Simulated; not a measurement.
# Na: element substitutions

Consider Na in the bcc (W type) structure (space group Im-3m, No. 229; a = 4.222 Å).

Each row replaces one element on all its sites; cell and atoms are relaxed.

All numbers come from plane-wave PAW DFT at the r2SCAN level (unnamed code 500 eV), without spin-orbit coupling, earlier PAW set.

| change | shortest interatomic distance | density |
|---|---|---|
| base | 6.910 bohr | 1.01 g/cm³ |
| Na → K | – | 0.85 g/cm³ |
| Na → Li | 5.689 bohr | 0.55 g/cm³ |
| Na → H | 2.949 bohr | 0.57 g/cm³ |
| Na → Sr | 7.881 bohr | 2.61 g/cm³ |

Stability against distortions was not tested. This is not the structure that Sr has at room temperature and ambient pressure.
